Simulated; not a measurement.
Consider a 32-atom cell of (Al,Ti)N started in the rock salt structure, site fractions Al 0.250, Ti 0.750, short-range order -0.06 in the first shell of the mixed sites (0 is random, a negative value favours unlike neighbours), space group P1 at the end. Its start:

```yaml
crystal:
  lattice:
    - [-4.21781, 4.21784, 4.21554]
    - [4.21327, -4.21822, 4.21139]
    - [4.21551, 4.21592, -4.21592]
  atoms:
    - { symbol: Ti, position: [0.00455, 0.25200, 0.74810] }
    - { symbol: Ti, position: [0.99675, 0.49551, 0.50127] }
    - { symbol: Al, position: [0.00354, 0.74534, 0.24982] }
    - { symbol: Ti, position: [0.24582, 0.00136, 0.75222] }
    - { symbol: Ti, position: [0.00405, 0.00083, 0.00266] }
    - { symbol: Ti, position: [0.24813, 0.25202, 0.49959] }
    - { symbol: Ti, position: [0.25108, 0.49591, 0.24778] }
    - { symbol: Al, position: [0.50193, 0.75775, 0.75025] }
    - { symbol: Ti, position: [0.25065, 0.74930, 0.99881] }
    - { symbol: Al, position: [0.49763, 0.99923, 0.50506] }
    - { symbol: Ti, position: [0.49942, 0.25123, 0.25176] }
    - { symbol: Ti, position: [0.75009, 0.50158, 0.74752] }
    - { symbol: Ti, position: [0.49831, 0.50236, 0.00057] }
    - { symbol: Ti, position: [0.75047, 0.74727, 0.49745] }
    - { symbol: Ti, position: [0.75134, 0.00067, 0.25223] }
    - { symbol: Al, position: [0.74757, 0.24906, 0.99493] }
    - { symbol: N, position: [0.49972, 0.75771, 0.25853] }
    - { symbol: N, position: [0.50668, 0.00056, 0.99332] }
    - { symbol: N, position: [0.50524, 0.24389, 0.74996] }
    - { symbol: N, position: [0.75631, 0.49869, 0.24220] }
    - { symbol: N, position: [0.49989, 0.50887, 0.50819] }
    - { symbol: N, position: [0.75094, 0.75032, 0.00067] }
    - { symbol: N, position: [0.73928, 0.00016, 0.75039] }
    - { symbol: N, position: [0.99153, 0.24949, 0.24168] }
    - { symbol: N, position: [0.74070, 0.24068, 0.50042] }
    - { symbol: N, position: [0.99399, 0.49985, 0.00556] }
    - { symbol: N, position: [0.99981, 0.74970, 0.74994] }
    - { symbol: N, position: [0.24966, 0.99267, 0.25752] }
    - { symbol: N, position: [0.00029, 0.99110, 0.49118] }
    - { symbol: N, position: [0.25039, 0.25040, 0.00012] }
    - { symbol: N, position: [0.25955, 0.50989, 0.75001] }
    - { symbol: N, position: [0.25470, 0.75459, 0.50030] }
```

The mixing enthalpy is taken against the end members in the rock salt type (which need not be the stable form of AlN), relaxed in the same cell and mesh.

Computed with PBE (plane waves to 420 eV, PAW). No spin–orbit coupling; the runs are not spin-polarised. Its k-point mesh 4×4×4, Fermi–Dirac width 0.05 eV.

```tsv
end member	weight	volume per atom (Å³)
AlN	0.250	8.43
TiN	0.750	9.58
```

Predict the alloy's volume, bond lengths and mixing enthalpy.


```
Quantity                                                                                           Value
----------------------------------------------------------  --------------------------------------------
volume per atom                                                                                  9.34 Å³
N–Ti bonds                                                  2.126 Å on average, from 2.054 to 2.189 (72)
Al–N bonds                                                  2.053 Å on average, from 2.013 to 2.121 (24)
mixing enthalpy per site of the mixed sublattice                                                 118 meV
departure of the mean lattice parameter from Vegard's line                                        +0.2 %
```
